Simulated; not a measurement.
Base system: TiO₂ in the rutile structure (space group P4_2/mnm, No. 136; a = 4.591 Å, c = 2.939 Å).

One thing is altered: hole doping at 2.0×10^22 cm⁻³ (1.24 per cell), with a uniform compensating background at fixed cell and a 300 K Fermi–Dirac width.

Computed with PBEsol (PAW, no SOC).

Base, band edges from the VBM (valence, conduction): A -0.67, 2.62; M -1.08, 1.90; R -1.05, 1.91; X -0.76, 2.55; Z -1.44, 3.01; Γ 0.00, 1.87 eV.

### Question
Give the band edges at the high-symmetry points of the new zone, measured from its valence-band maximum.

### Answer
```json
[
 {"point": "Γ", "valence edge (eV)": "0.00", "conduction edge (eV)": "2.22"},
 {"point": "X", "valence edge (eV)": "-0.71", "conduction edge (eV)": "2.83"},
 {"point": "M", "valence edge (eV)": "-1.07", "conduction edge (eV)": "2.22"},
 {"point": "Z", "valence edge (eV)": "-1.33", "conduction edge (eV)": "3.37"},
 {"point": "R", "valence edge (eV)": "-1.01", "conduction edge (eV)": "2.33"},
 {"point": "A", "valence edge (eV)": "-0.59", "conduction edge (eV)": "3.02"}
]
```

The gap between the host's valence and conduction bands is 2.22 eV. The valence-band maximum is at Γ, and the conduction edges at M and Γ are nearly degenerate, with M marginally lower.

Charged cell with a jellium background: band edges are those of the host's band count, energies are not comparable with the neutral cell, and many-body gap narrowing is missing. Whether these cells are dynamically stable was not tested. The final runs are not spin-polarised.
